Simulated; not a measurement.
Consider this model of partly ordered In9Ga9Zn9O34 on rock-salt TiN (001). The first 64 atoms are the crystal; the cell repeats, so the film has two interfaces. The lateral cell is the crystal's; the film's thickness and make-up were set by hand, and it can trade atoms with the crystal's faces. No test for moments was run.

The film was packed at random, melted and quenched on the CHGNet potential while the crystal's atoms were held, annealed with the faces free, and all was then relaxed with DFT. O and N atoms were pushed apart under 1.9 Å during the dynamics, to hinder bonds among them. The hot cell started wider than the set density and was brought back towards it in steps. It is the lowest in DFT energy of 8 quenches. It is a model cell: composition and starting density were chosen by hand. No dispersion term was used.

```
Ga9In9Ti32Zn9N32O34
1.0
    8.49380     0.00000     0.00000
    0.00000     8.49380     0.00000
    0.00000     0.00000    20.40353
N Ti In Ga Zn O
32 32 9 9 9 34
Cartesian
  1.93450   2.05651   0.22193
  8.30931   8.44462   0.17814
  1.93205   6.30980   0.23268
  8.30033   4.19434   0.21776
  6.17322   2.07139   0.24909
  4.05108   8.45917   0.22971
  6.16962   6.33641   0.23536
  4.04270   4.19566   0.18154
  1.94174   8.43105   2.26324
  8.31360   2.06180   2.26857
  1.93933   4.18260   2.23888
  8.31209   6.30841   2.25455
  6.18857   8.43845   2.26739
  4.06539   2.06218   2.26868
  6.19152   4.18530   2.28264
  4.06317   6.31381   2.26325
  1.95925   2.04558   4.45985
  8.32809   8.42272   4.44867
  1.95331   6.30086   4.46801
  8.33249   4.17091   4.41972
  6.20370   2.05139   4.46143
  4.07606   8.42118   4.47205
  6.19923   6.30038   4.44960
  4.07680   4.17591   4.45113
  1.96548   8.41153   6.51228
  8.34239   2.02741   6.48186
  1.96988   4.16289   6.48915
  8.33376   6.27568   6.48868
  6.22170   8.42087   6.52082
  4.09408   2.03791   6.47853
  6.23522   4.17294   6.46602
  4.06960   6.28847   6.49098
  8.31865   2.01515   0.09406
  1.91428   8.43629  20.38591
  8.30304   6.37274   0.11764
  1.97830   4.18078   0.09366
  4.04015   2.09809   0.10523
  6.18147   8.48166   0.16141
  4.04976   6.30665   0.15334
  6.11816   4.17209   0.21745
  8.32215   8.43420   2.32041
  1.93740   2.04816   2.32236
  8.32795   4.17940   2.28067
  1.93012   6.31689   2.32020
  4.05420   8.44321   2.31440
  6.19887   2.05883   2.31428
  4.05186   4.18218   2.33027
  6.19599   6.32038   2.32036
  8.32875   2.04019   4.40395
  1.95252   8.42561   4.41585
  8.33100   6.30337   4.38500
  1.94944   4.16663   4.38594
  4.08194   2.03976   4.40400
  6.20523   8.44454   4.39767
  4.06238   6.31087   4.40503
  6.21684   4.15891   4.38972
  8.33184   8.42319   6.69421
  1.98363   2.01457   6.58451
  8.39723   4.15081   6.69469
  1.91701   6.30830   6.56563
  4.10633   8.40672   6.66314
  6.21345   2.05497   6.70475
  4.04839   4.16658   6.57423
  6.25905   6.27449   6.51296
  6.95281   1.70618  13.99203
  1.61435   5.27065  10.65499
  6.85522   1.83688  10.88591
  5.28733   4.50953  12.00126
  6.39215   8.07182   9.49295
  0.93286   3.61020  13.29613
  7.17534   1.32226  17.06828
  1.75181   8.47613   9.60104
  6.13059   6.36098  17.87292
  4.04575   6.17942   8.93992
  8.20405   4.20502  18.39212
  1.66228   3.54764  16.56618
  4.27307   7.33295  12.12741
  4.90226   7.86442  15.04086
  7.57501   6.74020  12.53923
  3.71897   1.78787  12.76753
  3.99855   0.09219  18.16984
  3.79030   4.93683  14.88988
  6.48085   4.27691   8.94429
  6.98357   4.96123  15.28929
  1.06042   2.99168   9.76019
  1.16490   0.26243  12.49352
  4.06693   2.41119   9.28610
  4.97335   3.24218  17.46251
  2.14398   6.26018  17.81045
  2.11575   1.22100  15.77368
  0.03880   8.00467  15.60434
  6.90951   3.93592  10.83695
  8.35332   8.33189   8.53465
  2.12693   6.46790   8.76140
  6.01850   6.19566   8.57440
  8.09195   8.17092  13.65387
  8.20113   6.18177  18.55499
  6.95593   5.20271  13.38795
  2.26662   1.87229   8.62609
  4.09257   6.53801  18.51986
  0.60709   6.95661  11.44607
  4.15944   4.29474   8.51546
  1.72040   4.31640  18.47480
  5.18012   4.56036  16.09382
  2.10757   8.21766  18.54218
  4.49950   2.52490  11.22395
  3.05220   0.10216  11.55412
  5.02766   0.57662  13.56518
  4.10798   6.56020  13.90758
  5.99466   2.19236   8.55921
  6.03300   7.01619  11.51487
  4.21703   8.16548   8.64177
  2.12365   1.52211  13.71563
  8.25811   2.25617  18.62528
  8.25103   4.06878  16.45872
  0.61361   1.45630  10.90787
  4.07047   1.98779  18.55583
  5.99199   8.45377  18.50868
  8.41187   4.01401   8.48759
  3.77202   0.14162  16.27074
  6.24217   4.29565  18.61313
  3.80668   5.83087  10.95227
  2.32689   5.27611  15.97533
  4.02559   3.68284  13.52558
  6.44379   7.06743  15.84352
```

Method: PBE, scalar-relativistic without spin-orbit coupling (plane waves to 420 eV, PAW). Sampling: a 3×3×1 Γ-centred mesh; Fermi-Dirac width 0.1 eV; no spin polarisation. On the 2D mesh stress components reach 2.3 GPa and force components 0.11 eV/Å. The crystal spans z = 20.4 to 6.7 Å across the cell's face (c = 20.4 Å).

The quench (nominally 530 K/ps over its main leg) was far faster than any real one, so the model tends to hold more defects than a real film. Values belong to this one cell and scatter from quench to quench.

log10 of the states by slice (weights in the atoms' Voronoi cells, binned by the atoms' height, so slices without atoms are blank; states per eV and 1 Å slice, plus 0.01; Gaussian width 0.15 eV), x = z in Å, y = E - EF in eV:

```
|90909090655546465567|
|90909090655546465567|
|90909090655546465567|
|90808090655536465566|
|80808080555536455455|
|80808080655536455465|
|80808080544425344455|
|70808070422102121244|
|70707070311001011133|
|70707070434314143243|
|70707070555426265354|
|70707070545426265353|
|60707060556525254243|
|50606050546536255242|
|50505050435436266251|
|60505060635547365252|
|70606070746657366362|
|70606080857757476573|
|80707080867757576684|
|80707080867758586684|
|80707080867858586684|
|80808080867858586684|
|80808080867858586684|
|80808080867758576684|
|90808090867758576685|
|90909090867758575685|
|90909090867768675685|
|80909080867768675685|
|80909080866767675684|
|80808080866767675684|
|80808080876777675784|
|80909080876777675784|
```
Scale: ten equal steps from -2.000 (start of '0') to 1.436 (end of '9'), in the order '0123456789'; x runs from 0.510 to 19.9, y from -6.00 (bottom) to 1.75 (top).

The crystal has no gap. Summed from the Fermi level, the states in the middle of the film pass 0.03 per atom as follows. Filled states set in 0.8 eV below the Fermi level and empty ones 0.5 eV above. These are onsets in a thin model, which defect states and tails from the crystal can set; they aren't measured barriers. The first filled states in the film are gap states: its filled states pass 0.2 per atom only at -2.2 eV. Semilocal gaps of insulators fall short by up to several eV, and these onsets with them.
